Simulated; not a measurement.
Consider a 16-atom cell of (Zn,Cd)Se started in the zinc blende structure, site fractions Zn 0.250, Cd 0.750, short-range order -0.11 among the nearest mixed sites of the first mixed sublattice (0 is random, a negative value favours unlike neighbours), space group Amm2 at the end, an ordered arrangement that its symmetry holds. Its start:

```yaml
crystal:
  lattice:
    - [0.00241, 6.09746, 6.09750]
    - [6.09872, 0.00204, 6.09786]
    - [6.09908, 6.09819, 0.00168]
  atoms:
    - { symbol: Zn, position: [0.99983, 0.99933, 0.99866] }
    - { symbol: Cd, position: [0.00318, 0.99970, 0.49925] }
    - { symbol: Cd, position: [0.00406, 0.50074, 0.00056] }
    - { symbol: Zn, position: [0.00133, 0.50001, 0.50057] }
    - { symbol: Cd, position: [0.49571, 0.00176, 0.00316] }
    - { symbol: Cd, position: [0.49522, 0.00012, 0.49854] }
    - { symbol: Cd, position: [0.49748, 0.49936, 0.99820] }
    - { symbol: Cd, position: [0.49958, 0.50129, 0.50255] }
    - { symbol: Se, position: [0.11592, 0.11920, 0.11787] }
    - { symbol: Se, position: [0.11281, 0.13654, 0.63570] }
    - { symbol: Se, position: [0.11483, 0.63650, 0.13633] }
    - { symbol: Se, position: [0.11901, 0.61828, 0.61913] }
    - { symbol: Se, position: [0.64483, 0.11810, 0.11747] }
    - { symbol: Se, position: [0.62409, 0.12372, 0.62502] }
    - { symbol: Se, position: [0.62509, 0.62404, 0.12488] }
    - { symbol: Se, position: [0.64659, 0.61915, 0.61730] }
```

The mixing enthalpy is taken against the end members in the zinc blende type (which need not be the stable form of CdSe), relaxed in the same cell and mesh.

Methods: PBE (plane waves to 420 eV, PAW); PBE with spin-orbit coupling (plane waves to 420 eV, PAW). Geometries and values that name no level are of the first. Values not marked SOC have no spin–orbit coupling; PBE gaps are too small against experiment. Its k-point mesh 4×4×4, Fermi–Dirac width 0.01 eV.

```csv
end member,weight,volume per atom (Å³),PBE gap (eV)
ZnSe,0.250,23.56,1.15
CdSe,0.750,29.73,0.49
```

Task: Predict the alloy's volume, bond lengths, mixing enthalpy and gap.

Result: 
- volume per atom: 28.12 Å³
- Cd–Se bonds (within 1.22 times the sum of covalent radii): 2.669 Å on average, from 2.643 to 2.698 (24)
- Se–Zn bonds (within 1.22 times the sum of covalent radii): 2.534 Å on average, from 2.512 to 2.556 (8)
- mixing enthalpy per site of the mixed sublattice: 30 meV
- departure of the mean lattice parameter from Vegard's line: under 0.15 %, inside the noise of the relaxations
- PBE gap over the mesh and listed points off it: 0.53 eV
- PBE+SOC gap over the mesh and listed points off it: 0.42 eV
- gap bowing from this cell (PBE): 0.7 eV
